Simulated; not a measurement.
Band offsets of ZnS less AlP at a (110) junction, both in the zinc blende type on the lattice of ZnS, plain interfaces, from a 7/7 superlattice relaxed at PBE. Every level ran on that geometry; hybrids on coarser meshes.

Values marked by level come from PBE (plane waves to 420 eV, PAW); HSE06 (plane waves to 420 eV, PAW). Geometries and values that name no level are of the first. Spin–orbit coupling is left out; PBE gaps are too small against experiment. Its k-point mesh 6×5×1, Fermi–Dirac width 0.01 eV. HSE06 ran on meshes of its own (5×4×5, 5×3×1); its edges and gaps are taken over the mesh and over extra points off it, mostly where PBE has its edges.

```csv
level,valence offset (eV),conduction offset (eV),alignment
PBE,-0.61,-0.08,–
"HSE06 edges, PBE line-up",___,___,–
HSE06,___,___,–
```

Q: Fill in the missing entries.

A: 
- HSE06 edges, PBE line-up, valence offset (eV): -0.86
- HSE06 edges, PBE line-up, conduction offset (eV): +0.20
- HSE06, valence offset (eV): -0.86
- HSE06, conduction offset (eV): +0.20

Against the last row, PBE's valence offset differs by +0.25 eV and its conduction offset by -0.28 eV (PBE less that row).
